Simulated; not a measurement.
Start of a relaxation of (Si)5/(ZnS)13 zinc blende (110) superlattice on Si:

```yaml
crystal:
  lattice:
    - [3.86904, 0.00000, 0.00000]
    - [0.00000, 5.46735, 0.00000]
    - [0.00000, 0.00000, 34.66506]
  atoms:
    - { symbol: Si, position: [0.00000, 0.00000, 0.00000] }
    - { symbol: Si, position: [0.50000, 0.25000, 0.00000] }
    - { symbol: Si, position: [0.50000, 0.50000, 0.05581] }
    - { symbol: Si, position: [0.00000, 0.75000, 0.05581] }
    - { symbol: Si, position: [0.00000, 0.00000, 0.11161] }
    - { symbol: Si, position: [0.50000, 0.25000, 0.11161] }
    - { symbol: Si, position: [0.50000, 0.50000, 0.16742] }
    - { symbol: Si, position: [0.00000, 0.75000, 0.16742] }
    - { symbol: Si, position: [0.00000, 0.00000, 0.22322] }
    - { symbol: Si, position: [0.50000, 0.25000, 0.22322] }
    - { symbol: Zn, position: [0.50000, 0.50000, 0.27886] }
    - { symbol: S, position: [0.00000, 0.75000, 0.27886] }
    - { symbol: Zn, position: [0.00000, 0.00000, 0.33432] }
    - { symbol: S, position: [0.50000, 0.25000, 0.33432] }
    - { symbol: Zn, position: [0.50000, 0.50000, 0.38978] }
    - { symbol: S, position: [0.00000, 0.75000, 0.38978] }
    - { symbol: Zn, position: [0.00000, 0.00000, 0.44523] }
    - { symbol: S, position: [0.50000, 0.25000, 0.44523] }
    - { symbol: Zn, position: [0.50000, 0.50000, 0.50069] }
    - { symbol: S, position: [0.00000, 0.75000, 0.50069] }
    - { symbol: Zn, position: [0.00000, 0.00000, 0.55615] }
    - { symbol: S, position: [0.50000, 0.25000, 0.55615] }
    - { symbol: Zn, position: [0.50000, 0.50000, 0.61161] }
    - { symbol: S, position: [0.00000, 0.75000, 0.61161] }
    - { symbol: Zn, position: [0.00000, 0.00000, 0.66707] }
    - { symbol: S, position: [0.50000, 0.25000, 0.66707] }
    - { symbol: Zn, position: [0.50000, 0.50000, 0.72253] }
    - { symbol: S, position: [0.00000, 0.75000, 0.72253] }
    - { symbol: Zn, position: [0.00000, 0.00000, 0.77799] }
    - { symbol: S, position: [0.50000, 0.25000, 0.77799] }
    - { symbol: Zn, position: [0.50000, 0.50000, 0.83345] }
    - { symbol: S, position: [0.00000, 0.75000, 0.83345] }
    - { symbol: Zn, position: [0.00000, 0.00000, 0.88891] }
    - { symbol: S, position: [0.50000, 0.25000, 0.88891] }
    - { symbol: Zn, position: [0.50000, 0.50000, 0.94437] }
    - { symbol: S, position: [0.00000, 0.75000, 0.94437] }
```

All values below come from PBE (plane waves to 420 eV, PAW). No spin–orbit coupling. Its k-point mesh 6×5×1, Fermi–Dirac width 0.01 eV.

Held fixed: cell quantities a, b, angles; free forces relaxed under 0.02 eV/Å.

Q: What does it relax into, and how much energy is released?

A: The energy falls by 0.357 eV, and the end has space group Pmm2, which the start had and the run cannot lower.

```yaml
crystal:
  lattice:
    - [3.86904, 0.00000, 0.00000]
    - [0.00000, 5.46735, 0.00000]
    - [0.00000, 0.00000, 34.66313]
  atoms:
    - { symbol: Si, position: [0.00000, 0.96717, 0.00121] }
    - { symbol: Si, position: [0.50000, 0.21348, 0.99950] }
    - { symbol: Si, position: [0.50000, 0.44851, 0.05620] }
    - { symbol: Si, position: [0.00000, 0.69804, 0.05537] }
    - { symbol: Si, position: [0.00000, 0.95093, 0.11161] }
    - { symbol: Si, position: [0.50000, 0.20055, 0.11161] }
    - { symbol: Si, position: [0.50000, 0.44851, 0.16702] }
    - { symbol: Si, position: [0.00000, 0.69804, 0.16785] }
    - { symbol: Si, position: [0.00000, 0.96717, 0.22202] }
    - { symbol: Si, position: [0.50000, 0.21348, 0.22372] }
    - { symbol: Zn, position: [0.50000, 0.48906, 0.27643] }
    - { symbol: S, position: [0.00000, 0.76077, 0.27859] }
    - { symbol: Zn, position: [0.00000, 0.02408, 0.33451] }
    - { symbol: S, position: [0.50000, 0.26986, 0.33567] }
    - { symbol: Zn, position: [0.50000, 0.52071, 0.39068] }
    - { symbol: S, position: [0.00000, 0.76913, 0.38970] }
    - { symbol: Zn, position: [0.00000, 0.02023, 0.44529] }
    - { symbol: S, position: [0.50000, 0.26881, 0.44583] }
    - { symbol: Zn, position: [0.50000, 0.52049, 0.50106] }
    - { symbol: S, position: [0.00000, 0.76929, 0.50079] }
    - { symbol: Zn, position: [0.00000, 0.02042, 0.55619] }
    - { symbol: S, position: [0.50000, 0.26918, 0.55633] }
    - { symbol: Zn, position: [0.50000, 0.52065, 0.61161] }
    - { symbol: S, position: [0.00000, 0.76939, 0.61161] }
    - { symbol: Zn, position: [0.00000, 0.02042, 0.66703] }
    - { symbol: S, position: [0.50000, 0.26918, 0.66690] }
    - { symbol: Zn, position: [0.50000, 0.52049, 0.72216] }
    - { symbol: S, position: [0.00000, 0.76929, 0.72244] }
    - { symbol: Zn, position: [0.00000, 0.02023, 0.77793] }
    - { symbol: S, position: [0.50000, 0.26881, 0.77739] }
    - { symbol: Zn, position: [0.50000, 0.52071, 0.83254] }
    - { symbol: S, position: [0.00000, 0.76913, 0.83353] }
    - { symbol: Zn, position: [0.00000, 0.02408, 0.88871] }
    - { symbol: S, position: [0.50000, 0.26986, 0.88756] }
    - { symbol: Zn, position: [0.50000, 0.48906, 0.94679] }
    - { symbol: S, position: [0.00000, 0.76077, 0.94463] }
```
